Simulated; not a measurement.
# SiH3 on the 1x1 (100) surface of rock-salt TiC (cut with top plane C + Ti), one in a 2x2 cell, started at the site 'bridge C-Ti (span 2.2 Å)'

Host crystal: rock-salt TiC, a metal or without a clear band gap (PBE).

All values below come from r2SCAN, at the PBE geometry (plane waves to 500 eV, PAW).

Model: 36-atom slab, 6.6 Å thick at the start under the adsorbate (thin: gaps and levels are the slab's own), 5x5x1 mesh, Fermi-Dirac 0.1 eV, dipole correction, single point; no symmetry held, on the structure that PBE left; no spin, no spin-orbit, no U, no dispersion correction. At the end it is bonded to C + 2 Ti. In PBE it is, or lies within 0.03 eV of, the lowest of the starts that converged; the order may differ at this level.

adsorption energy against SiH4(g) − ½ H2(g) at the same level: -1.32 eV
work function of the top face: 3.93 eV
change of the work function: -0.58 eV
change of the step from the bottom to the top vacuum level, against the clean slab: -0.58 eV
height of the binding atom over the mean of the host atoms within 0.3 Å of the top one: 1.903 Å
nearest host atoms of the binding atom: C at 1.84 Å, Ti at 2.72 Å, Ti at 2.72 Å
note: in the relaxation the adsorbate left its starting site by 0.8 Å
cost: very roughly 7 core-minutes

A negative adsorption energy means that the adsorbate is more stable on the surface than in its reference.
